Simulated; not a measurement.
## A computed series for PbSe: response to strain

Start from PbSe in the rock salt structure (space group Fm-3m, No. 225; a = 6.2178 Å). Axes: x, y, z lie along the cube axes.

Strains are applied to the cell and any free atomic positions relax.

Method: DFT with PBE, PAW potentials and a 420 eV plane-wave cutoff, without spin-orbit coupling.

Notes on the quantities. energy relative to the base: free energy F.

| uniaxial strain ε_zz (%) | energy relative to the base (meV/atom) |
|---|---|
| -3 | 11.1 |
| -2.5 | 7.5 |
| -2 | 4.7 |
| -1.5 | 2.6 |
| -1 | ? |
| -0.5 | 0.3 |
| 0 | 0.0 |

Problem. Fit ΔE = Aε² + Bε³ (ε in %) to the rows shown and predict the withheld row.

Solution. Least squares on the printed values gives A = 1.06 and B = -0.057 meV/atom (largest residual 0.0 meV/atom); this predicts 1.1 meV/atom, and the run gives 1.1 meV/atom, in agreement.

Whether these cells are dynamically stable was not tested.
